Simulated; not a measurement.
An input (PBE (PAW, without spin-orbit coupling)):

Input:
```yaml
crystal:
  lattice:
    - [6.5914101444, 0, 0]
    - [-3.2957050722, 5.7083286318, 0]
    - [0, 0, 4.188818628]
  atoms:
    - { symbol: Y, position: [0, 0.6475458569, 0] }
    - { symbol: Y, position: [0.6475458569, 0, 0] }
    - { symbol: Y, position: [0.3524541431, 0.3524541431, 0] }
    - { symbol: Si, position: [0.6666666667, 0.3333333333, 0.5] }
    - { symbol: Si, position: [0.3333333333, 0.6666666667, 0.5] }
    - { symbol: Si, position: [0, 0.2701490015, 0.5] }
    - { symbol: Si, position: [0.2701490015, 0, 0.5] }
    - { symbol: Si, position: [0.7298509985, 0.7298509985, 0.5] }
basis: { ecutwfc: 420, ecutrho_ratio: 4, xc_grid: 2, fft_grid_basis: typed }
kpoints: { mp_grid: { grid: [8, 8, 11] } }
hamiltonian:
  xc: pbe
  dispersion: none
  pseudopotentials: { kind: paw }
scf: { occupations: { method: fermi_dirac, width: 0.05 }, convergence: { dr2_threshold: 0.0000000008 } }
output: { forces: true, stress: true }
checkpoint: { write: state.ck, write_every: 1000 }
```

Task: Which symmetry and how many k-points will the program report, and about how many plane waves at Γ?

Result: Space group P-62m (ITA 189) with 12 operations, k-points 60 of 704, and 3013 plane waves at Γ.

Whether these cells are dynamically stable was not tested. The final runs are not spin-polarised. An odd electron count without spin: Y3Si5. The cell is Y₃Si₅ (space group P-62m, No. 189; built by putting Y and Si on the sites of a known structure type, then relaxed).
